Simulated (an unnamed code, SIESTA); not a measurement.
A SIESTA input for a self-consistent single point of AlNi3 (Pm-3m, 4 atoms in the cell) (DFT, GGA PBE, numerical atomic orbitals TZP, PseudoDojo PBE standard norm-conserving potentials (rewritten from UPF to PSML)):

```
# files in the folder: Al.psml Ni.psml (PseudoDojo PBE standard)
SystemName  AlNi3
SystemLabel siesta

NumberOfAtoms                4
NumberOfSpecies              2
%block ChemicalSpeciesLabel
  1 13 Al
  2 28 Ni
%endblock ChemicalSpeciesLabel
LatticeConstant              1.0 Ang
%block LatticeVectors
     3.455351000    0.000000000    0.000000000
     0.000000000    3.455351000    0.000000000
     0.000000000    0.000000000    3.455351000
%endblock LatticeVectors
AtomicCoordinatesFormat      Bohr
%block AtomicCoordinatesAndAtomicSpecies
     0.000000000    0.000000000    0.000000000  1
     0.000000000    3.264833527    3.264833527  2
     3.264833527    0.000000000    3.264833527  2
     3.264833527    3.264833527    0.000000000  2
%endblock AtomicCoordinatesAndAtomicSpecies

XC.functional                GGA
XC.authors                   PBE
PAO.BasisSize                TZP
PAO.EnergyShift              0.01 Ry
MeshCutoff                   400 Ry
%block kgrid.MonkhorstPack
    8   0   0  0.0
    0   8   0  0.0
    0   0   8  0.0
%endblock kgrid.MonkhorstPack
OccupationFunction           FD
ElectronicTemperature        1160.45 K
Spin                         polarized
%block DM.InitSpin
  1 +0.00
  2 +2.00
  3 +2.00
  4 +2.00
%endblock DM.InitSpin

MaxSCFIterations             150
SCF.Mixer.Method             Broyden
SCF.Mixer.Weight             0.1
SCF.Mixer.History            8
SCF.DM.Tolerance             1.0E-05
Diag.ParallelOverK           true
WriteForces                  true
Charge.Mulliken              end
```

Problem. Give the unnamed-code input for the same structure, mesh, smearing and functional.

Solution. One input that does it (others would too):

Unnamed-code input:
```yaml
crystal:
  lattice:
    - [3.455351, 0.000000, 0.000000]
    - [0.000000, 3.455351, 0.000000]
    - [0.000000, 0.000000, 3.455351]
  atoms:
    - { symbol: Al, position: [0.000000, 0.000000, 0.000000] }
    - { symbol: Ni, position: [0.000000, 0.500000, 0.500000], spin: 2.0 }
    - { symbol: Ni, position: [0.500000, 0.000000, 0.500000], spin: 2.0 }
    - { symbol: Ni, position: [0.500000, 0.500000, 0.000000], spin: 2.0 }
basis:
  ecutwfc: 420.0
kpoints:
  mp_grid:
    grid: [8, 8, 8]
hamiltonian:
  xc: pbe
  pseudopotentials:
    paw: { folder: ./paw }
    kind: paw
magnetization:
  spin_polarized: true
scf:
  occupations:
    method: fermi_dirac
    width: 0.1
output:
  forces: true
  eigenvalues: true
  stress: true
```

Basis, cutoffs, solver keys and any potentials are the target program's own. This input uses DFT, PBE, plane waves, PAW files. Both were run: pressure 20.14 GPa in SIESTA and 21.38 in the unnamed code; size of the net moment 0.03 μB/atom in SIESTA and 0.00 in the unnamed code. The unnamed code's pressure is the one without its finite-basis correction.

On SIESTA: the starting cell comes from a database of computed structures (which also holds hypothetical and non-ambient phases and stackings), without a prior relaxation at this level. Its lattice was rescaled by a random factor within 2.5 % of one. For this run, on top of that: lattice scaled by 0.98. The starting moments shrank to a small net moment of 0.03 μB/atom, which need not be the lowest state. Values carry the incompleteness of an atom-centred basis. With a pressure of about 20 GPa the cell is away from its equilibrium volume at this level.

On the unnamed code: the starting cell comes from a database of computed structures (which also holds hypothetical and non-ambient phases and stackings), without a prior relaxation at this level. Its lattice was rescaled by a random factor within 2.5 % of one. For this run, on top of that: lattice scaled by 0.98. The starting moments vanished: the run ended non-magnetic, which need not be the lowest state. The program warned that a starting moment was not kept. With a pressure of about 21 GPa the cell is away from its equilibrium volume at this level.
